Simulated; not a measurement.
Functionals compared on the (100) surface of rock-salt TiN, V on all Ti sites of the top plane (bottom of the slab: a bare face, its two planes held), in the program (plane waves, PAW). The structure was relaxed with PBE; the other rows are single points on it. Cutoff 420 eV.

Model: 12-atom slab, 10.6 Å thick at the start with caps and adatoms (thin: gaps and levels are the slab's own), 12x12x1 mesh, Fermi-Dirac 0.1 eV, dipole correction, 4 atoms held, the rest relaxed; start symmetry kept, larger cells not searched; spin-polarised, no spin-orbit, no U. The starting moment vanished. In PBE it lies 0.22 eV a 1x1 cell over the lowest computed structure of the same composition (V on all Ti sites of the second plane). These notes are the PBE run's.

```
functional  work function of the top face (eV)  magnetic moment of the cell (μB)  rough cost of the single point
----------  ----------------------------------  --------------------------------  ------------------------------
PBE                                       3.66                              0.00                               –
RPBE                                      3.46                              0.00          roughly 9 core-minutes
```

The program is a quantum-chemistry and plane-wave code.
